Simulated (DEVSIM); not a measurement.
Device: abrupt GaP p-n junction, at 300 K.

```
layer (left to right)  material  thickness (μm)  Nd (cm⁻³)  Na (cm⁻³)  τn (s)  τp (s)
---------------------  --------  --------------  ---------  ---------  ------  ------
1                           GaP           0.300          -     2.4e17  1.1e-7  1.1e-7
2                           GaP            20.0     1.2e15          -  1.1e-7  1.1e-7
```

Left contact: ohmic. Right contact: ohmic. Voltage is applied to the left contact. Recombination: SRH at mid-gap, radiative, Auger. Mobility is constant in doping.

The device is made up for the run: typed textbook-type constants, with dimensions and the other settings drawn at random. Values at 300 K.

```csv
parameter,GaP
gap (eV),2.26
affinity (eV),3.8
permittivity,11.1
Nc (cm⁻³),1.8e19
Nv (cm⁻³),1.9e19
μn (cm²/Vs),250
μp (cm²/Vs),150
B (cm³/s),1e-13
Cn (cm⁶/s),1e-30
Cp (cm⁶/s),1e-30
```

Simulated with DEVSIM: 1D drift-diffusion, Boltzmann statistics, complete ionisation; no tunnelling, impact ionisation, image-force lowering or self-heating.

The minority lifetime in layer 2 was swept, all else fixed.

| minority lifetime in layer 2 (s) | dark forward voltage at 100 A/cm² (V) | dark forward voltage at 1 A/cm² (V) |
|---|---|---|
| 3.3e-9 | 2.459 | 1.774 |
| 1.1e-8 | 2.441 | 1.778 |
| 3.3e-8 | 2.403 | 1.783 |
| 1.1e-7 | 2.337 | 1.786 |
| 3.3e-7 | 2.279 | 1.789 |
| 1.1e-6 | 2.242 | 1.791 |
| 3.3e-6 | 2.229 | 1.792 |

From the first row to the last the dark forward voltage at 100 A/cm² goes from 2.459 to 2.229. From the first row to the last the dark forward voltage at 1 A/cm² goes from 1.774 to 1.792.
